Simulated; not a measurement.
**The (113) surface of germanium, 1 pair of surface atoms bonded, Cl on a paired Ge at depth 0.0 Å, H on the other 3 dangling bonds (bottom of the slab: built like the top, H on every dangling bond, free)**

Calculation: PBE (plane waves to 420 eV, PAW).

Set-up: 36 atoms, 14.4 Å thick at the start with caps and adatoms; mesh 4x4x1; 0.025 eV smearing; dipole correction on; 4 atoms held, the rest relaxed; no symmetry held; no spin, no spin-orbit, no U. In PBE it lies 0.01 eV a 1x1 cell over the lowest computed structure of the same composition (1 pair of surface atoms bonded, Cl on a one-bond Ge at depth 0.4 Å, H on the other 3 dangling bonds).

```json
{
  "gap_of_the_slab_on_its_k_mesh": "0.77 eV",
  "highest_filled_level_below_the_top_vacuum_level": "5.31 eV",
  "energy_released_by_relaxation": "0.78 eV",
  "cost": "about 70 core-minutes (a rough figure)"
}
```
